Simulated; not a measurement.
Consider Se vacancy in Al2ZnSe4 (I-4), charge state +2. The step: one Se atom jumps into the vacancy from a nearby Se site; the atom moves 3.94 Å along (0.51, -0.48, 0.00) of the unit cell; the moving atom starts with neighbours Al at 2.34, Al at 2.45; Zn at 2.55 Å and ends with Al at 2.34, Al at 2.45; Zn at 2.55 Å. A PBE band (plane-wave PAW, the Γ point alone, 56 host sites, 69 SCF runs with any check of the saddle's order, static, no finite-size correction) gives a forward barrier of 0.95 eV. The program found a first-order saddle point. The charge state is imposed; whether it is stable for some Fermi level was not computed. Forms of the defect that were not tried may lie lower.

Single points at the band's start and saddle point can refine it. Rough cost of one point, in units of the band's mean SCF on the same machine:

| Level | Cost of one point |
|---|---|
| PBE, a 2×2×2 k-point mesh shifted by half a step | about 10 |
| r2SCAN at 500 eV, the Γ point alone | about 4 |

Which of these move the barrier by more than 0.1 eV, and how far does each move it?

PBE, a 2×2×2 k-point mesh shifted by half a step: +0.22 eV; r2SCAN at 500 eV, the Γ point alone: +0.18 eV. Each functional is compared with PBE at the same k-points.

The program is a quantum-chemistry and plane-wave code.
